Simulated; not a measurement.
Worked sum: reaction energy

Consider the reaction energy. Reaction: Cd (hcp) + 2 H2O (gas) → Cd(HO)2 (P-3m1) + H2 (gas). The sign is products less reactants.

Cd(HO)2 (P-3m1), 5 atoms in the cell; this is a cell from a database of computed structures that this text hasn't matched to a measured one. Conventional cell: a = b = 3.506 Å, c = 4.599 Å, α = β = 90.00°, γ = 120.00°.

Method: PAW, neutral cells at 0 K with nuclei at rest, on structures relaxed with r2SCAN+D4. The program runs with its default PAW set.

Total energies of the cells in eV, at zero smearing width. They compare only within one column; the weights balance every element.

```
cell             atoms  weight  r2SCAN+D4 (own geometry)
---------------  -----  ------  ------------------------
Cd(HO)2 (P-3m1)      5      +2               -9438.08442
Cd (hcp)             2      −1              -16536.64240
H2 (gas)             2      +2                 -31.89183
H2O (gas)            3      −4                -600.37034
```

r2SCAN+D4 (own geometry): 2 × (-9438.08442) − (-16536.64240) + 2 × (-31.89183) − 4 × (-600.37034) = -1.829 eV; dividing by 2 gives -0.91 eV.

What follows from the r2SCAN+D4 (own geometry) value: Per mole of the reaction as written, -0.914 eV × 96.485 = -88.2 kJ.
